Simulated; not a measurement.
Consider the formation energy of MgBi2Se3 (R-3m) from the elements. Reaction: Mg (hcp) + 3 Se (P3₁21) + 2 Bi (R-3m) → MgBi2Se3 (R-3m). Negative: the products are lower in energy. The value is per atom of the solid.

MgBi2Se3 (R-3m), 6 atoms in the cell; this is a structure built by hand that this text hasn't matched to a measured one; metallic (partly filled levels) with PBE, k-point mesh 10×10×4 on the run's own vectors.
```xyz
6
Lattice="-3.3212 1.9189 -0.0010 -3.3212 -1.9189 -0.0010 -2.2116 0.0000 11.5757" Properties=species:S:1:pos:R:3 pbc="T T T"
Se     0.0206     0.0000    -0.0001
Bi    -4.4093     0.0000     9.4967
Bi    -4.4104     0.0000     2.0770
Se    -6.6195     0.0000     7.3363
Se    -2.1932     0.0000     4.2376
Mg    -4.4067     0.0000     5.7868
```

Mg (hcp, P6₃/mmc), 2 atoms in the cell, k-point mesh 24×24×12 on the run's own vectors. Conventional cell: a = b = 3.137 Å, c = 5.101 Å, α = β = 90.00°, γ = 120.00°.

Se (P3₁21), 3 atoms in the cell, k-point mesh 12×12×8 on the run's own vectors. Conventional cell: a = b = 4.066 Å, c = 5.131 Å, α = β = 90.00°, γ = 120.00°.

Bi (R-3m), 2 atoms in the cell, k-point mesh 16×16×16 on the run's own vectors. Conventional cell: a = b = 4.532 Å, c = 11.653 Å, α = β = 90.00°, γ = 120.00°.

Plane-wave PAW calculations with the program, its default PAW set, cutoff 420 eV, 500 eV for r2SCAN. The structures are at rest with PBE+D3(BJ); other levels are single points on them. Neutral cells; Fermi-Dirac smearing of at most 0.10 eV in the solids, energies taken to zero width. The lattices are those relaxed with PBE+D3(BJ), so at other levels the solids can be strained, which adds to the spread. A dispersion term (D3(BJ), or D4 for r2SCAN) was computed beside these levels and is taken off wherever the name lacks it. Static lattices, no vibrational contributions. The structures are the rest points that the relaxations reached, not proven lowest. The runs are scalar-relativistic, without spin-orbit coupling.

Question: What value does r2SCAN give?

Answer: -0.53 eV/atom, for Mg (hcp) + 3 Se (P3₁21) + 2 Bi (R-3m) → MgBi2Se3 (R-3m).

Question: List the value at the remaining levels and say how far they part.

Answer: 
| Functional | value (eV/atom) | less r2SCAN |
|---|---|---|
| PBE | -0.47 | 0.06 |
| PBE+D3(BJ) | -0.51 | 0.02 |

The levels shown span 0.06 eV/atom, from r2SCAN (-0.53) to PBE (-0.47).
